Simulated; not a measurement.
**Worked example: self-consistent single point of CdF2 (Fm-3m, 3 atoms in the cell) in the unnamed code**

Method: HSE06, default PAW files made with PBE (plane waves; the unnamed code).

Input as run:

Unnamed-code input:
```yaml
# CdF2
crystal:
  lattice:
    - [0.00000000, 2.64002800, 2.64002800]
    - [2.64002800, 0.00000000, 2.64002800]
    - [2.64002800, 2.64002800, 0.00000000]
  atoms:
    - { symbol: Cd, position: [0.00000000, 0.00000000, 0.00000000] }
    - { symbol: F, position: [0.25000000, 0.25000000, 0.25000000] }
    - { symbol: F, position: [0.75000000, 0.75000000, 0.75000000] }
basis:
  ecutwfc: 420.0
kpoints:
  mp_grid: { grid: [5, 5, 5] }
hamiltonian:
  xc: hse06
  pseudopotentials: { kind: paw }
scf:
  occupations: { method: fixed }
output:
  forces: true
  eigenvalues: true
  stress: true
```

The program printed (abridged):

```
WARN output.stress: scf.convergence.dr2_threshold = 1e-7 eV (the SCF's general default) is looser than the 3e-10 eV advised for a printed stress (1e-10 eV for …
WARN output.stress: scf.exx.energy_threshold = 1e-6 eV is looser than the 3e-8 eV advised for a stress under a hybrid functional (1e-8 eV for each atom of the …
WARN dft: RAYON_NUM_THREADS=1 ignored (pool sized by the plan → 1); use --threads N
Pseudopotentials: kind: paw
Pseudopotential: Cd, paw, valence charge 20
Pseudopotential: F, paw, valence charge 7
davidson cushion auto → on  (no smearing: the cushion is to keep the highest requested band from converging to the state above it …
Crystal: 3 atoms, lattice volume = 36.801 Å³
Basis set: ecut = 420 eV, 725 PW (Γ), exchange–correlation on 50×50×50 points (8 copies of the dense FFT grid, shifted against one another)
Bands: 21, of which v1, the nominal top of the filled ones, is band 17 counted from 1 (16 counted from 0)
Symmetry: 48 space group operations
Space group: Fm-3m (ITA 225), of the structure as read, at distance tolerance 3.3e-5 Å
k-points: 10 of 125
PAW frozen core: Cd, regenerated for the run's functional, and the local potential with it
PAW frozen core: F, regenerated for the run's functional, and the local potential with it
Initial density: superposition of atomic densities (neutral atoms: chi_scale 0, normalization atom), corrected by the library's trained network
Initial wavefunctions: pseudopotential atomic-orbital guess
Eigensolver: davidson
Functional: x = pbe(κ = 0.804, μ = 0.2195149727645171), c = pbe(β = 0.06672455060314922), warm-up for x = pbe(κ = 0.804, μ = 0.2195149727645171) + 0.25 (exact − pbe) at short range (hse, ω = 0.20786987370883472 Å⁻¹), c = pbe(β = [...]
   [... inner SCF lines left out ...]
SCF 1 stopped early in 2 iterations: F = -9871.999200 eV  dr2 = 1.42e-5
Functional: x = pbe(κ = 0.804, μ = 0.2195149727645171) + 0.25 (exact − pbe) at short range (hse, ω = 0.20786987370883472 Å⁻¹), c = pbe(β = 0.06672455060314922); HSE06 as pw.x's `hse` composes it (authors' and Libxc's form: `xc: wpbeh`)
Exchange kernel: α = 0.2500, screened, ω = 0.2079 Å⁻¹, Wigner–Seitz truncation, v(0) = 1041.2077 eV·Å³, q-mesh 5×5×5, nearest image of the exchange supercell L = 18.67 Å, pair-density grid 15×15×15, without the augmentation charges, whose exchange [...]
SCF 2 stopped early in 6 iterations: F = -9875.505445 eV  dr2 = 2.00e-7
hybrid outer 1: dexx = +1.388e-2 eV, tail = 3.70e-5 eV
Exchange kernel: α = 0.2500, screened, ω = 0.2079 Å⁻¹, Wigner–Seitz truncation, v(0) = 1041.2077 eV·Å³, q-mesh 5×5×5, nearest image of the exchange supercell L = 18.67 Å, pair-density grid 15×15×15, without the augmentation charges, whose exchange [...]
SCF 3 converged in 4 iterations: F = -9875.505638 eV  dr2 = 2.17e-9
hybrid outer 2: dexx = +3.346e-7 eV, tail = 3.19e-8 eV, Δε = 2.76e-3 eV (about 9.66e-5 eV left of the loop's levels)
hybrid SCF converged: 2 outer / 10 inner (+2 warm-up), last move |dexx| = 3.35e-7 eV, tail = 3.19e-8 eV
Stability not checked (fock_operator)
Free energy (F): -9875.505638 eV
Frozen-core exchange: fock
Harris-Foulkes:  -9875.505638 eV  (|F-HF|=1.72e-9)
Internal energy: -9875.505638 eV  (E = F + TS)
E sigma→0 (E₀):  -9875.505638 eV
Fermi energy:    5.744440 eV
--- Per-component energies (eV) ---
  E_band       = -540.527680
  E_kinetic    = 926.049972
  E_local      = -4119.289203  (includes V_loc(G=0)·N_el)
  E_nonlocal   = 182.764923
  E_hartree    = 1836.838297
  E_xc         = -268.340152
  E_vxc        = -337.316813  (∫ρ·V_xc dr)
  E_exx        = -142.225689  (= α·E_x^exact, valence–valence)
  E_paw        = -4419.228375  (= ΣΔE_a)
  E_vpaw       = -581.970811  (= ΣTr[D̂ρ^β])
  E_aug_tail   = 0.004176  (compensation charges beyond the density's cutoff)
  E_ewald      = -3871.417186
  E_core_change = -0.662401  (= ΣΔE_core)
  E_smearing   = -0.000000  (= −TS)
  E_closure    = 0.000000  (closes the sum)
  Σ components = -9875.505638   (vs F -9875.505638, Δ=0.00e0)
--- Forces (eV/Å), atoms counted from 1 ---
  atom   1  Cd    -0.00000000     0.00000000    -0.00000000
   [... zero for the other atoms too ...]
  max |Σ_I F_I| component: 6.94e-18 eV/Å
--- Stress (GPa, compression-positive) ---
        9.598543      -0.000000      -0.000000
       -0.000000       9.598543      -0.000000
        0.000000       0.000000       9.598543
  P = ⅓ Tr σ = 9.5985 GPa (95.985 kbar)
  The stress holds the Pulay correction. Without it, at fixed plane waves, as pw.x and ABINIT print it: P = 9.1256 GPa
--- Band table (eV; the first three rows and the last of 10) ---
  k-point 0: bands = ["-96.6424", "-56.4366", "-56.4366", "-56.4366", "-16.9910", "-15.6777", "-0.4483", "-0.4483", "-0.4483", "1.1514", "1.1514", "4.6434", "4.6434", "4.6434", "5.3421", "5.3421", "5.3421", "11.2882", "21.1150", "21.1150", "21.1150"]
  k-point 1: bands = ["-96.6423", "-56.4379", "-56.4368", "-56.4368", "-16.8452", "-15.8092", "-0.2813", "-0.2813", "0.0503", "1.1048", "1.1048", "3.7041", "4.3695", "4.3695", "4.9217", "5.3547", "5.3547", "12.6369", "19.6462", "21.7954", "21.7954"]
  k-point 2: bands = ["-96.6422", "-56.4401", "-56.4373", "-56.4373", "-16.5057", "-16.1173", "-0.0463", "-0.0463", "1.1313", "1.1764", "1.1764", "2.7999", "3.6209", "3.7725", "3.7725", "5.4205", "5.4205", "15.1567", "17.8482", "23.1402", "23.1402"]
  k-point 9: bands = ["-96.6422", "-56.4397", "-56.4388", "-56.4379", "-16.3758", "-16.1980", "0.2152", "0.5220", "0.6632", "1.1064", "1.1228", "2.0850", "3.0922", "3.5904", "4.5530", "5.1316", "5.7444", "16.4709", "18.6921", "21.2188", "21.3262"]
```

The run converged, with 12 iterations in all over 3 SCF loops.

The starting cell comes from a database of computed structures (which also holds hypothetical and non-ambient phases and stackings), without a prior relaxation at this level. Its lattice was rescaled by a random factor within 2.5 % of one. With a pressure of about 10 GPa the cell is away from its equilibrium volume at this level. The unnamed code's pressure includes its estimate of the finite-basis (Pulay) stress. Another mesh or the band path of this cell gives a smaller gap, so the gap between the levels on this mesh (highest filled 5.7444 eV, lowest empty 11.2882 eV) is not converged in the mesh.
